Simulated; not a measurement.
DFT, PBE, plane waves, the program's default PAW files: fcc Cu, atoms displaced, 4 atoms. Basis and mesh were picked for this test and aren't claimed converged.

cell: 3.62, 3.62, 3.62 Å; 90, 90, 90°
distance to the nearest atom: 2.51 to 2.53 Å
task: single point
k mesh: 10×10×10
hamiltonian.xc: pbe
kind of files: paw
scf.occupations.method: fermi_dirac
scf.occupations.width: 0.1 eV
output.forces: true
memory maximum (--max-ram): 200GiB
accuracy: medium (default)
basis.precision: auto (default)
basis.xc_grid: 2 (default)
scf.mixing.algorithm: auto (default)
scf.mixing.preconditioner: auto (default)
scf.convergence.dr2_threshold: 1e-07 (default)
scf.lower_state_search: light (default)
k-points after symmetry: 504
bands at the start: 43
electrons: 76
plane waves at Γ: 925
cutoff (eV): 420
FFT grid: 25×25×25
symmetry operations: 1

Hardware: Arm Neoverse V2, 96 cores on 1 socket, no SMT, 1 L3 cache group.

Wall times, medians of two to five repeats, each run alone on the node (launch to exit). Unless noted, each process is bound to its own block of adjacent cores. Build: release build for Arm (Neoverse V2), one process with threads. Other compilers and libraries give other times. Scratch files lie in a memory file system.

First run (64 threads, scf.eigensolver.kind = auto (default), scf.eigensolver.mixed_precision = false (default), scf.algorithm = auto (default), scf.eigensolver.real_solve = not set):

```
── phase timings ───────────────────────
phase                  total
diag                  1.125s
density               0.225s
complement_search     0.051s
forces                0.029s
potential             0.015s
mixing                0.012s
fermi                 0.010s
energy                0.004s
xc_out                0.002s
paw_out               0.001s
energy_assemble       0.001s
hubbard               0.000s
efg                   0.000s
work_function         0.000s
charged_cell          0.000s
Σ                     1.475s
```

Second run:

```
── phase timings ───────────────────────
phase                  total
diag                  2.287s
density               0.259s
complement_search     0.050s
forces                0.028s
potential             0.016s
fermi                 0.013s
mixing                0.013s
xc_out                0.005s
energy                0.004s
paw_out               0.002s
energy_assemble       0.001s
hubbard               0.000s
efg                   0.000s
work_function         0.000s
charged_cell          0.000s
Σ                     2.678s
```

Question: Which of these changes turns the first timing block into the second?
A. scf.eigensolver.real_solve = false
B. scf.eigensolver.kind = davidson, scf.eigensolver.mixed_precision = true
C. scf.algorithm = density_mixing
D. scf.algorithm = direct_min

Answer: B, scf.eigensolver.kind = davidson, scf.eigensolver.mixed_precision = true. The largest move is in band solves (diag): 1.1 s to 2.3 s. The band solves carry the change: the iterations make 284873 against 442567 applications of H to a band, at 0.0039 against 0.0052 ms of diag time each. What the program resolved moves too: band solver from band_cg to davidson, real-arithmetic solve from true to false. The other changes gave 6.3 s (scf.algorithm = direct_min), 1.8 s (scf.algorithm = density_mixing), 1.8 s (scf.eigensolver.real_solve = false), against 3.0 s here and 1.8 s at first.

Keys are those of the program.
